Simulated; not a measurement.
**BaMg2FeH8: biaxial strain +1.32 %, plane normal [001], relaxed out of plane**

The parent structure is BaMg$_{2}$FeH$_{8}$ (space group P-3m1, No. 164; a = 4.535 Å, c = 6.911 Å; non-magnetic; a cell from a computed database, its experimental status unchecked). Axes: x lies along a and z along c of the hexagonal cell.

Modification: biaxial strain +1.32 %, plane normal [001], relaxed out of plane (Cartesian); in-plane vectors clamped, the third vector and the atoms free.

All numbers come from r2SCAN, spin-orbit coupling left out, earlier PAW set. k-mesh 7×7×4 (Γ-centred); smearing 0.05 eV (Fermi–Dirac).

The volume per atom rises by 0.21 Å³, from 10.26 Å³ to 10.47 Å³ and the space group remains P-3m1 (No. 164). The shortest interatomic distance goes up by 0.004 Å, from 1.565 Å to 1.569 Å and the pressure (mean of the normal stresses, compression positive) falls by 1.15 GPa (-0.01 GPa → -1.16 GPa). The band gap goes up by 0.013 eV to 1.94 eV and the gap character remains indirect, L → M. The smallest direct gap increases by 0.03 eV to 2.11 eV and the width of the top valence band hardly moves (0.53 eV against 0.52 eV). The out-of-plane strain amounts to -0.60 % and the ratio −ε⊥/ε∥ is 0.45. The mean in-plane stress (compression positive) amounts to -1.7 GPa.

Final structure (turned so that z lies along the plane normal):

```
CELL_PARAMETERS angstrom
      4.59443     0.00000     0.00000
      2.29721     3.97889     0.00000
      0.00000     0.00000     6.86985
ATOMIC_POSITIONS crystal
  Ba 0.00000 0.00000 0.50000
  Mg 0.66667 0.66667 0.89006
  Mg 0.33333 0.33333 0.10994
  Fe 0.00000 0.00000 0.00000
  H  0.31744 0.84128 0.13544
  H  0.68256 0.15872 0.86456
  H  0.84128 0.31744 0.13544
  H  0.15872 0.68256 0.86456
  H  0.84128 0.84128 0.13544
  H  0.15872 0.15872 0.86456
  H  0.66667 0.66667 0.61209
  H  0.33333 0.33333 0.38791
```

Whether these cells are dynamically stable was not tested. Seeded moments were not kept for the base. All final runs are without spin polarisation.
